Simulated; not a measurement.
A structure of (SrO)5/(BaO)15 rock salt (001) superlattice on BaO off equilibrium:

```
CELL_PARAMETERS angstrom
      3.94120     0.00000     0.00000
      0.00000     3.94120     0.00000
      0.00000     0.00000    54.00594
ATOMIC_POSITIONS crystal
  Sr 0.00000 0.00000 0.00000
  O  0.50000 0.50000 0.00000
  Sr 0.50000 0.50000 0.04519
  O  0.00000 0.00000 0.04519
  Sr 0.00000 0.00000 0.09038
  O  0.50000 0.50000 0.09038
  Sr 0.50000 0.50000 0.13557
  O  0.00000 0.00000 0.13557
  Sr 0.00000 0.00000 0.18077
  O  0.50000 0.50000 0.18077
  Ba 0.50000 0.50000 0.22916
  O  0.00000 0.00000 0.22916
  Ba 0.00000 0.00000 0.28077
  O  0.50000 0.50000 0.28077
  Ba 0.50000 0.50000 0.33237
  O  0.00000 0.00000 0.33237
  Ba 0.00000 0.00000 0.38397
  O  0.50000 0.50000 0.38397
  Ba 0.50000 0.50000 0.43557
  O  0.00000 0.00000 0.43557
  Ba 0.00000 0.00000 0.48718
  O  0.50000 0.50000 0.48718
  Ba 0.50000 0.50000 0.53878
  O  0.00000 0.00000 0.53878
  Ba 0.00000 0.00000 0.59038
  O  0.50000 0.50000 0.59038
  Ba 0.50000 0.50000 0.64199
  O  0.00000 0.00000 0.64199
  Ba 0.00000 0.00000 0.69359
  O  0.50000 0.50000 0.69359
  Ba 0.50000 0.50000 0.74519
  O  0.00000 0.00000 0.74519
  Ba 0.00000 0.00000 0.79679
  O  0.50000 0.50000 0.79679
  Ba 0.50000 0.50000 0.84840
  O  0.00000 0.00000 0.84840
  Ba 0.00000 0.00000 0.90000
  O  0.50000 0.50000 0.90000
  Ba 0.50000 0.50000 0.95160
  O  0.00000 0.00000 0.95160
```

Calculation: PBE (plane waves to 420 eV, PAW). No spin–orbit coupling. Its k-point mesh 6×6×1, Fermi–Dirac width 0.01 eV.

What forces act on the atoms (eV/Å, in the order given), and what is the pressure?


```csv
atom,Fx,Fy,Fz
Sr1,0.000,0.000,-0.422
O2,0.000,0.000,0.132
Sr3,0.000,0.000,-0.034
O4,0.000,0.000,-0.092
Sr5,0.000,0.000,0.000
O6,0.000,0.000,0.000
Sr7,0.000,0.000,0.034
O8,0.000,0.000,0.092
Sr9,0.000,0.000,0.422
O10,0.000,0.000,-0.132
Ba11,0.000,0.000,0.367
O12,0.000,0.000,-0.267
Ba13,0.000,0.000,0.019
O14,0.000,0.000,0.069
Ba15,0.000,0.000,-0.001
O16,0.000,0.000,-0.011
Ba17,0.000,0.000,0.000
O18,0.000,0.000,0.002
Ba19,0.000,0.000,0.000
O20,0.000,0.000,0.000
Ba21,0.000,0.000,0.000
O22,0.000,0.000,0.000
Ba23,0.000,0.000,0.000
O24,0.000,0.000,0.000
Ba25,0.000,0.000,0.000
O26,0.000,0.000,0.000
Ba27,0.000,0.000,0.000
O28,0.000,0.000,0.000
Ba29,0.000,0.000,0.000
O30,0.000,0.000,0.000
Ba31,0.000,0.000,0.000
O32,0.000,0.000,0.000
Ba33,0.000,0.000,0.000
O34,0.000,0.000,-0.002
Ba35,0.000,0.000,0.001
O36,0.000,0.000,0.011
Ba37,0.000,0.000,-0.019
O38,0.000,0.000,-0.069
Ba39,0.000,0.000,-0.367
O40,0.000,0.000,0.267
```

Pressure: -0.64 GPa.
